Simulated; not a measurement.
GaN, carrier doping

The parent structure is GaN in the zinc blende structure (space group F-43m, No. 216; a = 4.4981 Å).

Carriers are added at fixed cell with a uniform background; the Fermi–Dirac width is that of 300 K.

Computed with PBEsol (PAW, scalar-relativistic without spin-orbit coupling).

Notes on the quantities. Fermi level from band edge: Fermi level relative to the doped band's edge (positive inside the band; to 0.05 eV).

```csv
variant,Fermi level from band edge,gap between the host's bands
undoped,–,1.70 eV
electrons 5.0×10^20 cm⁻³,+0.90 eV,1.69 eV
electrons 2.0×10^21 cm⁻³,+1.60 eV,1.67 eV
electrons 7.0×10^21 cm⁻³,+2.20 eV,1.62 eV
electrons 2.0×10^22 cm⁻³,+2.85 eV,1.52 eV
holes 5.0×10^20 cm⁻³,+0.05 eV,1.71 eV
holes 2.0×10^21 cm⁻³,+0.20 eV,1.75 eV
holes 7.0×10^21 cm⁻³,+0.45 eV,1.86 eV
holes 2.0×10^22 cm⁻³,+0.80 eV,2.16 eV
```

Charged cell with a jellium background: band edges are those of the host's band count, energies are not comparable with the neutral cell, and many-body gap narrowing is missing. No phonon test of stability was made. This is not the structure that GaN has at room temperature and ambient pressure.
